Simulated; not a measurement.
NH2 on the 1x1 (111) surface of fcc Cu, one in a 2x2 cell, energies for each (22.8 Å²). Energies are against NH3(g) − ½ H2(g), without zero-point or thermal terms; each row is named by its start. No converged result for: 2 more starts.

These are PBE (plane waves to 420 eV, PAW) values and carry that method's errors.

Model: 19-atom slab, 6.2 Å thick at the start under the adsorbate (thin: gaps and levels are the slab's own), 6x6x1 mesh, Fermi-Dirac 0.1 eV, dipole correction, 8 atoms held, the rest relaxed; each run with such symmetry as its start has; spin-polarised, no spin-orbit, no U, no dispersion correction.

A negative adsorption energy means that the adsorbate is more stable on the surface than in its reference. Heights count from the host atoms within 0.3 Å of the top one.

```
starting site                           E_ads (eV)  height (Å)  nearest host atom (Å)  bonded to  Δ work function (eV)  lateral drift (Å)  moment (μB)
--------------------------------------  ----------  ----------  ---------------------  ---------  --------------------  -----------------  -----------
hollow Cu-Cu-Cu over Cu at depth 4.1 Å        0.63           …                Cu 1.97       3 Cu                 -1.44                0.2          0.0
bridge Cu-Cu (span 2.6 Å)                        …        1.64                Cu 1.99       2 Cu                 -1.35                0.0          0.0
```

Complete the blanks.


- hollow Cu-Cu-Cu over Cu at depth 4.1 Å, height (Å): 1.57
- bridge Cu-Cu (span 2.6 Å), E_ads (eV): 0.41
